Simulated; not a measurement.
## Step by step: energy of the reaction between neutral defects in GaAs (zinc blende, F-43m)

This concerns the energy of the reaction between neutral defects in GaAs (zinc blende, F-43m). Reaction: cell B + 2 As (R-3m) → cell A + 2 Ga (Cmce). A negative value means that the right-hand side lies lower.

A: a supercell of 64 sites of GaAs (zinc blende, F-43m) with two times As on a Ga site (3 As at 2.49–2.66 Å); O on an As site (2 Ga at 1.85 Å); the closest two of these centres are 2.8 Å apart, the farthest 3.2 Å; an odd number of electrons; spin state with PBE: no moments.

B: a supercell of 64 sites of GaAs (zinc blende, F-43m) with O on an As site (4 Ga at 2.17 Å); an odd number of electrons; spin state with PBE: no moments.

Method: PAW, neutral cells at 0 K with nuclei at rest, on structures from PBE+D3(BJ). The program runs with its default PAW set. Larger cells are relaxed from a start prepared with the learned potential CHGNet till forces fall under 0.03 eV/Å, which some starts already meet. Space groups of crystals are read within 0.01 Å.

Total energies of the cells in eV, at zero smearing width. They compare only within one column; the weights balance every element.

| cell | atoms | weight | PBE+D3(BJ) |
|---|---|---|---|
| A: GaAs:2 As_Ga + O_As | 64 | +1 | -274349.26954 |
| B: GaAs:O_As | 64 | −1 | -272204.43242 |
| Ga (Cmce) | 4 | +1/2 | -15133.25202 |
| As (R-3m) | 2 | −1 | -9713.10870 |

PBE+D3(BJ): (-274349.26954) − (-272204.43242) + 1/2 × (-15133.25202) − (-9713.10870) = 1.646 eV.

What follows from the PBE+D3(BJ) value: Per mole of the reaction as written, 1.646 eV × 96.485 = 158.8 kJ.
